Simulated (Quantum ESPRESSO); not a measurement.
**Convergence series on SrYMg6 (P1, 8 atoms in the cell)**

```
CELL_PARAMETERS angstrom
      6.75271     0.00000     0.00000
      0.00000     6.75271     0.00000
      0.00000     0.00000     4.84790
ATOMIC_POSITIONS crystal
  Sr 0.49598 0.50183 0.49896
  Y  0.99876 0.00173 0.48950
  Mg 0.99516 0.49693 0.50308
  Mg 0.50552 0.00048 0.49903
  Mg 0.76514 0.23543 0.00412
  Mg 0.24089 0.76335 0.00350
  Mg 0.76205 0.76507 0.00186
  Mg 0.23650 0.23518 0.99994
```

Method of the run: PBEsol, SSSP 1.1.2 efficiency (PBE) pseudopotentials (plane waves; Quantum ESPRESSO).

The starting cell comes from a database of computed structures (which also holds hypothetical and non-ambient phases and stackings), without a prior relaxation at this level. Its atoms were displaced at random from the sites of space group no. 123.

Held fixed: ecutwfc = 40 Ry; ecutrho = 320 Ry; occupations = smearing; smearing = gaussian; degauss = 0.0073499 Ry; input_dft = pbesol; potentials = {Sr: Sr_pbe_v1.uspp.F.UPF, Y: Y_pbe_v1.uspp.F.UPF, Mg: Mg.pbe-n-kjpaw_psl.0.3.0.UPF}; conv_thr = 1e-11 Ry; mixing_beta = 0.4.

One setting was refined from run 1 to run 10; energies are per atom, relative to the last run.

| run | ΔF (meV/atom) | pressure (GPa) | largest force (eV/Å) | k-points | plane waves |
|---|---|---|---|---|---|
| 1 | -542.5 | 0.03 | 0.522 | 1 | 6376 |
| 2 | 29.6 | -0.48 | 0.386 | 4 | 6364 |
| 3 | 34.4 | -0.73 | 0.356 | 6 | 6376 |
| 4 | -3.0 | -0.70 | 0.374 | 14 | 6388 |
| 5 | -6.0 | -0.68 | 0.373 | 18 | 6396 |
| 6 | -1.62 | -0.80 | 0.373 | 40 | 6386 |
| 7 | 0.05 | -0.81 | 0.373 | 48 | 6378 |
| 8 | -0.56 | -0.78 | 0.369 | 88 | 6432 |
| 9 | 0.29 | -0.78 | 0.370 | 144 | 6388 |
| 10 | 0.00 | -0.78 | 0.370 | 221 | 6424 |

The setting refined was K_POINTS, over automatic 1 1 1 1 1 1, automatic 2 2 2 1 1 1, automatic 2 2 3 1 1 1, automatic 3 3 3 1 1 1, automatic 3 3 4 1 1 1, automatic 4 4 5 1 1 1, automatic 4 4 6 1 1 1, automatic 5 5 7 1 1 1, automatic 6 6 8 1 1 1, automatic 7 7 9 1 1 1.
